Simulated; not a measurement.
A geometry from early in the relaxation of a constructed model of the (111) surface of fcc Ag, a layer of V in place of the third plane (bottom of the slab: a bare face, its two planes held).

```yaml
crystal:
  lattice:
    - [2.93338, 0.00000, 0.00000]
    - [-1.46669, 2.54038, 0.00000]
    - [0.00000, 0.00000, 28.50000]
  atoms:
    - { symbol: Ag, position: [0.33333, 0.66667, 0.28822] }
    - { symbol: Ag, position: [0.66667, 0.33333, 0.37226] }
    - { symbol: Ag, position: [0.00000, 0.00000, 0.45630] }
    - { symbol: V, position: [0.33333, 0.66667, 0.54202] }
    - { symbol: Ag, position: [0.66667, 0.33333, 0.62774] }
    - { symbol: Ag, position: [0.00000, 0.00000, 0.71178] }
```

Set-up: 6 atoms, 12.1 Å thick at the start with caps and adatoms (thin: gaps and levels are the slab's own); mesh 15x15x1; 0.1 eV smearing; dipole correction on; one frame; start symmetry kept, larger cells not searched; spin-polarised, no spin-orbit, no U.

Problem. Which of the free atoms feel forces over three tenths of the largest in PBE, and what are they? Held atoms (counted from 1): 1, 2.

Solution. 

| atom | Fx (eV/Å) | Fy | Fz |
|---|---|---|---|
| Ag3 | 0.00 | 0.00 | 0.49 |
| Ag5 | 0.00 | 0.00 | -0.49 |
